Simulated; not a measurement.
A geometry from early in the relaxation of a constructed model of the (111) surface of fcc Au, a layer of Ge in place of the second plane (bottom of the slab: a bare face, its two planes held).

```
CELL_PARAMETERS angstrom
      2.93959     0.00000     0.00000
     -1.46980     2.54576     0.00000
      0.00000     0.00000    28.00000
ATOMIC_POSITIONS crystal
  Au 0.33333 0.66666 0.28913
  Au 0.66667 0.33333 0.37485
  Au 0.00000 0.00000 0.46057
  Au 0.33333 0.66666 0.54629
  Ge 0.66667 0.33333 0.62858
  Au 0.00000 0.00000 0.71087
```

Model: 6-atom slab, 11.8 Å thick at the start, 15x15x1 mesh, Fermi-Dirac 0.1 eV, dipole correction, one frame; held to the start's symmetry, so lower structures may exist; no spin, no spin-orbit, no U.

### Question
Which of the free atoms feel forces over three tenths of the largest in PBE, and what are they? Held atoms (counted from 1): 1, 2.

### Answer


```tsv
atom	Fx (eV/Å)	Fy	Fz
Au6	0.00	0.00	0.31
Au3	0.00	0.00	-0.16
Au4	0.00	0.00	-0.14
```
